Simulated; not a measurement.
Starting structure for the (110) surface of diamond in its 1x1 cell, relaxed from an ideal cut (the real face may reconstruct), outermost plane spacing 1.26 Å in the ideal cut.

```xyz
24
Lattice="2.5255 0.0000 0.0000 0.0000 3.5715 0.0000 0.0000 0.0000 30.0000" Properties=species:S:1:pos:R:3 pbc="T T T"
C      1.2627     1.7858     8.0550
C      0.0000     0.8929     8.0550
C      0.0000     0.0000     9.3177
C      1.2627     2.6787     9.3177
C      1.2627     1.7858    10.5804
C      0.0000     0.8929    10.5804
C      0.0000     0.0000    11.8432
C      1.2627     2.6787    11.8432
C      1.2627     1.7858    13.1059
C      0.0000     0.8929    13.1059
C      0.0000     0.0000    14.3686
C      1.2627     2.6787    14.3686
C      1.2627     1.7858    15.6314
C      0.0000     0.8929    15.6314
C      0.0000     0.0000    16.8941
C      1.2627     2.6787    16.8941
C      1.2627     1.7858    18.1568
C      0.0000     0.8929    18.1568
C      0.0000     0.0000    19.4196
C      1.2627     2.6787    19.4196
C      1.2627     1.7858    20.6823
C      0.0000     0.8929    20.6823
C      0.0000     0.0000    21.9450
C      1.2627     2.6787    21.9450
```

Computed with PBE (plane waves to 420 eV, PAW).

Model: 24-atom slab, 13.9 Å thick at the start, 10x7x1 mesh, Fermi-Dirac 0.025 eV, dipole correction, all atoms relaxed; start symmetry kept, larger cells not searched; no spin (no spin-polarised run to compare, though such a face may carry moments), no spin-orbit, no U.

Which atoms move most when this structure relaxes, how far, and what energy is gained?

the energy falls by 1.81 eV. Moves over a fifth of the largest (Å, atoms counted from 1):

| atom | Δx | Δy | Δz |
|---|---|---|---|
| C1 | 0.00 | -0.11 | 0.17 |
| C2 | 0.00 | 0.11 | 0.17 |
| C23 | 0.00 | -0.11 | -0.17 |
| C24 | 0.00 | 0.11 | -0.17 |
| C3 | 0.00 | -0.03 | -0.03 |
| C4 | 0.00 | 0.03 | -0.03 |
| C21 | 0.00 | -0.03 | 0.03 |
| C22 | 0.00 | 0.03 | 0.03 |

Path of the relaxation:

```tsv
step	E − E_final (eV)	largest force component (eV/Å)
1	1.808	4.434
2	0.483	1.950
3	0.447	1.849
4	0.061	0.652
5	0.004	0.166
6	0.000	0.031
7	0.000	0.006
```
